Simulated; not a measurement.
## BeS (model structure, started from the NiAs type, P6₃/mmc, No. 194, 4 atoms in the cell): band gap by level of theory

No measured value is used here.

```
level (code)                           value (eV)  cell (Å³/atom)
------------------------  -----------------------  --------------
LDA                      1.41 (indirect)           11.79
PBE                      1.44 (indirect)           12.37
PBEsol                   1.39 (indirect)           12.06
PBE-D3(BJ)               1.41 (indirect)           11.86
r²SCAN                   1.81 (indirect)           12.39
r²SCAN+rVV10             1.79 (indirect)           12.32
HSE06                    2.24 (indirect)           12.06
PBE0                     2.96 (indirect)           12.06
r²SCAN0                  3.19 (indirect)           12.06
G0W0@PBEsol      2.36 ± 0.009 (indirect)           12.06
G0W0@PBEsol+SOC             2.35 ± 0.009           12.06
```

Computed values are for a static lattice.  A ± on a computed value is a rough bar: the spread of its extrapolation, a floor set from checks against published values, or a statistical error. HSE06, PBE0, r²SCAN0: the gap is read on the k mesh or supercell of the run alone and can be too large. G0W0@PBEsol+SOC: spin–orbit coupling enters as the shift of the gap found with a semilocal functional. Values are at the level's own relaxed cell; HSE06 at the PBEsol cell; PBE0 at the PBEsol cell; r²SCAN0 at the PBEsol cell; G0W0@PBEsol at the PBEsol cell; G0W0@PBEsol+SOC at the PBEsol cell. Cutoffs and k meshes differ between the levels. The program's density-functional and Hartree–Fock values are scalar-relativistic unless marked +SOC, with PAW data made under PBE.

A model structure was made by putting elements into a prototype or built by hand; it is no filed structure, need not be a known phase, and can be a saddle point held by its symmetry.

The program is a first-principles code.
